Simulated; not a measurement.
Consider a (110) superlattice of 7 layers of MgTe and 7 of HgTe (both in the zinc blende type), in-plane lattice that of MgTe; the cell holds Mg7Te14Hg7 (MgTe held in this type, which need not be the stable form).

These are PBE (plane waves to 420 eV, PAW) values and carry that method's errors. Spin–orbit coupling is left out; with elements this heavy it can move edges by tenths of an eV. Its k-point mesh 7×5×1, Fermi–Dirac width 0.01 eV.

**Question.** Predict its period and gap.

**Answer.** 
| Property | Value |
|---|---|
| period | 32.86 Å |
| in-plane lattice vector | 4.603 Å |
| PBE gap of the superlattice over the mesh and listed points off it | under 0.05 eV |
